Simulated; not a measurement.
Results of HSE06 (plane waves, PAW) for tetragonal perovskite PbTiO3.

Numerical settings: plane-wave cutoff 460 eV, 6×6×6 k mesh, Fermi–Dirac smearing 0.01 eV, no spin polarisation, scalar-relativistic PAW data made under PBE.

Computed at the level's own relaxed cell.

Q: What does this level give for the band gap, lattice parameter a, direct gap at Γ, smallest direct gap on the k points sampled and c axis length?

A: 
- band gap = 3.21 eV (on the SCF k mesh)
- lattice parameter a = 3.808 Å
- direct gap at Γ = 4.96 eV
- smallest direct gap on the k points sampled = 3.96 eV
- c axis length = 4.684 Å

Measured, for comparison: lattice constant a 3.88 Å, lattice parameter c 4.155 Å (0 K, extrapolated to 0 K; as tabulated in Zhang et al. (2017), arXiv:1702.04817). Computed (rounded) less measured: lattice constant a -1.9 %, lattice parameter c +12.7 %.

Spin–orbit coupling is not included; with these elements it can move the gap by several tenths of an eV or more.

Static lattice: no zero-point or thermal effects.
